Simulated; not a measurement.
Start of a relaxation of Ni, three planes-slab on fcc Ir, six planes-slab (a run towards one local minimum of the spacing) (layers strained to one cell; started ferromagnetic):

```yaml
crystal:
  lattice:
    - [2.69386, 0.00000, 0.00000]
    - [-1.34693, 2.33295, 0.00000]
    - [0.00000, 0.00000, 35.35400]
  atoms:
    - { symbol: Ir, position: [0.33333, 0.66667, 0.25457] }
    - { symbol: Ir, position: [0.66667, 0.33333, 0.31739] }
    - { symbol: Ir, position: [0.00000, 0.00000, 0.38021] }
    - { symbol: Ir, position: [0.33333, 0.66667, 0.44302] }
    - { symbol: Ir, position: [0.66667, 0.33333, 0.50584] }
    - { symbol: Ir, position: [0.00000, 0.00000, 0.56866] }
    - { symbol: Ni, position: [0.33333, 0.66667, 0.63230], spin: 0.7 }
    - { symbol: Ni, position: [0.00000, 0.00000, 0.68887], spin: 0.7 }
    - { symbol: Ni, position: [0.66667, 0.33333, 0.74544], spin: 0.7 }
```

These are PBE+D3(BJ) (plane waves to 420 eV, PAW) values and carry that method's errors. No spin–orbit coupling; the geometry lies near a switch of the D3 term's coordination numbers. Its k-point mesh 18×18×1, Fermi–Dirac width 0.05 eV. A dipole correction is on.

Held fixed: the whole cell; x and y of atoms 8, 9 are held; free forces relaxed under 0.012 eV/Å.

Problem. What does it relax into, and how much energy is released?

Solution. The energy falls by 0.183 eV, and the end has space group P3m1, which the start had and the run cannot lower; the largest move of an atom within the cell is 0.317 Å (Ni9).

```yaml
crystal:
  lattice:
    - [2.69386, 0.00000, 0.00000]
    - [-1.34693, 2.33295, 0.00000]
    - [0.00000, 0.00000, 35.35400]
  atoms:
    - { symbol: Ir, position: [0.33333, 0.66667, 0.25777] }
    - { symbol: Ir, position: [0.66667, 0.33333, 0.31987] }
    - { symbol: Ir, position: [0.00000, 0.00000, 0.38256] }
    - { symbol: Ir, position: [0.33333, 0.66667, 0.44573] }
    - { symbol: Ir, position: [0.66667, 0.33333, 0.50877] }
    - { symbol: Ir, position: [0.00000, 0.00000, 0.57155] }
    - { symbol: Ni, position: [0.33333, 0.66667, 0.62971], spin: 0.7 }
    - { symbol: Ni, position: [0.00000, 0.00000, 0.68384], spin: 0.7 }
    - { symbol: Ni, position: [0.66667, 0.33333, 0.73649], spin: 0.7 }
```
